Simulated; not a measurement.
Start from SrTiO3 in the cubic perovskite structure (space group Pm-3m, No. 221; a = 3.854 Å). Axes: x, y, z lie along the cube axes.

The values are results of LDA, no spin-orbit coupling, not measurements.

Base values:

```
Property    Value
--------  -------
Band gap  1.85 eV
```

One thing is altered: compressive biaxial strain of 2.00 % in the plane normal to [111], as in epitaxy on a mismatched substrate; the out-of-plane cell vector and the atoms relax.

### Question
Predict the new band gap.

### Answer
The band gap decreases by 0.03 eV (1.85 eV → 1.82 eV).

### Question
How does this affect the out-of-plane strain?

### Answer
The out-of-plane strain comes out as +1.43 %.

### Question
How does this affect the energy relative to the base?

### Answer
The energy grows by 12 meV/atom.

No phonon test of stability was made. All final runs are without spin polarisation. Many cubic perovskites are stable only at high temperature; tilts and polar distortions were not tested.
